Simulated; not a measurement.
zinc blende SiC: quasi-harmonic values at 300 K, zero-point motion included, from the program (plane waves, PAW) with several functionals, beside measured values. Phonon and k meshes: LDA 6×6×6 / 12×12×12; PBEsol 6×6×6 / 12×12×12; PBE 6×6×6 / 12×12×12; r2SCAN 5×5×5 / 10×10×10. Another polymorph of this substance is known too; which is more stable was not tested here. Dynamical quadrupoles are not included in the interpolation of the phonons between the solved wave vectors. Misses against the measured value stand in brackets.

```
quantity                     LDA       PBEsol         PBE      r2SCAN  measured
-------------------  -----------  -----------  ----------  ----------  --------
Grüneisen parameter  0.72 (-5 %)  0.73 (-4 %)  0.76 (0 %)  0.76 (0 %)      0.76
```

Static volumes: LDA 10.14, r2SCAN 10.33, PBEsol 10.34, PBE 10.50 Å³/atom. The Grüneisen parameter does not move one way with the volume in this order; PBE and r2SCAN both agree with the measured value to the digits shown, and LDA and PBEsol lie slightly below it.

These misses hold whatever the vibrational approximation and the meshes add; that part was not separated from the functional's. The r2SCAN phonons come from finite displacements on a mesh that can be coarser than the others'. The source of the Grüneisen parameter states no temperature, and its value may rest on another average over the phonon modes than the thermodynamic one at 300 K, so differences of a few per cent do not rank the functionals.

Measured values: Cormac Toher, Corey Oses, Jose J. Plata et al., Physical Review Materials (2017), arXiv:1611.05714.

The PAW data sets were generated under PBE and serve the other functionals too.

The program is a first-principles code.
